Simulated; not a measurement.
A set of related cells and their work function (top / bottom face where they differ).

Cell A: a slab of Ir (fcc, Fm-3m) cut along (111), 7 atoms, hexagonal cell of 2.74 Å (6.5 Å²), symmetry P-3m1, 13.3 Å thick under 16 Å of vacuum, in-plane vectors held at the crystal's; planes from bottom to top: Ir × 7; all atoms within 0.5 Å of the crystal's sites, so no reconstruction; spin state with PBE: run without spin, k-point mesh 19×19×1.
```
Ir
1.0
    2.73774     0.00000     0.00000
    1.36887     2.37095     0.00000
    0.00000     0.00000    29.41215
Ir
7
Cartesian
  2.73774   1.58064   8.05548
  4.10661   2.37095  10.24263
  1.36887   0.79032  12.46431
  2.73774   1.58064  14.70607
  0.00000   0.00000  16.94783
  1.36887   0.79032  19.16951
  2.73774   1.58064  21.35667
```

Cell B: a slab of Ir (fcc, Fm-3m) cut along (100), 8 atoms, oblique cell of 2.74 × 3.87 Å (7.5 Å²), symmetry P4/nmm, 13.4 Å thick under 16 Å of vacuum, in-plane vectors held at the crystal's; planes from bottom to top: Ir × 8; all atoms within 0.5 Å of the crystal's sites, so no reconstruction; spin state with PBE: run without spin, k-point mesh 24×17×1.
```xyz
8
Lattice="2.7377 0.0000 0.0000 -2.7377 2.7377 0.0000 0.0000 0.0000 29.5511" Properties=species:S:1:pos:R:3 pbc="T T T"
Ir     0.0000     0.0000     9.9177
Ir    -1.3689     1.3689     8.0885
Ir     0.0000     0.0000    13.8111
Ir    -1.3689     1.3689    11.8728
Ir     0.0000     0.0000    17.6783
Ir    -1.3689     1.3689    15.7401
Ir     0.0000     0.0000    21.4626
Ir    -1.3689     1.3689    19.6334
```

Cell C: a slab of Ir (fcc, Fm-3m) cut along (110), 12 atoms, rectangular cell of 3.87 × 2.74 Å (10.6 Å²), symmetry Pmmn, 14.8 Å thick under 16 Å of vacuum, in-plane vectors held at the crystal's; planes from bottom to top: Ir × 12; all atoms within 0.5 Å of the crystal's sites, so no reconstruction; spin state with PBE: run without spin, k-point mesh 12×17×1.
```xyz
12
Lattice="3.8718 0.0000 0.0000 0.0000 2.7377 0.0000 0.0000 0.0000 31.0576" Properties=species:S:1:pos:R:3 pbc="T T T"
Ir     0.0000     2.0533     9.3149
Ir     1.9359     0.6844     8.1356
Ir     0.0000     2.0533    12.1166
Ir     1.9359     0.6844    10.7631
Ir     0.0000     2.0533    14.8378
Ir     1.9359     0.6844    13.4650
Ir     0.0000     2.0533    17.5926
Ir     1.9359     0.6844    16.2198
Ir     0.0000     2.0533    20.2945
Ir     1.9359     0.6844    18.9410
Ir     0.0000     2.0533    22.9220
Ir     1.9359     0.6844    21.7427
```

Computed with an electronic-structure code (plane waves, PAW), the program's default PAW set, cutoff 420 eV, 500 eV for r2SCAN. The structures are at rest with PBE, within the held lattices; other levels are single points on them. Neutral cells; Fermi-Dirac smearing of at most 0.10 eV in the solids, energies taken to zero width. The lattices are those relaxed with PBE, so at other levels the solids can be strained, which adds to the spread. Cells are local rest points, mostly with their start's symmetry. The runs are scalar-relativistic, without spin-orbit coupling. No correction for cell size. A dispersion term ran beside these levels; it doesn't touch the electrons. Vacuum level less Fermi level; the slabs are metallic.

### Question
Give the work function (top / bottom face where they differ) (eV) at the level r2SCAN, cell by cell.

### Answer
```json
[
 {"cell": "A", "r2SCAN": "5.53"},
 {"cell": "B", "r2SCAN": "5.64"},
 {"cell": "C", "r2SCAN": "4.95"}
]
```

With r2SCAN the top face's value is lowest for C and highest for B.

### Question
Does the picture change with the functional?

### Answer
| system | PBE |
|---|---|
| A | 5.49 |
| B | 5.55 |
| C | 4.96 |

With PBE the top face's value is lowest for C and highest for B.

The program is a code for electronic structure.
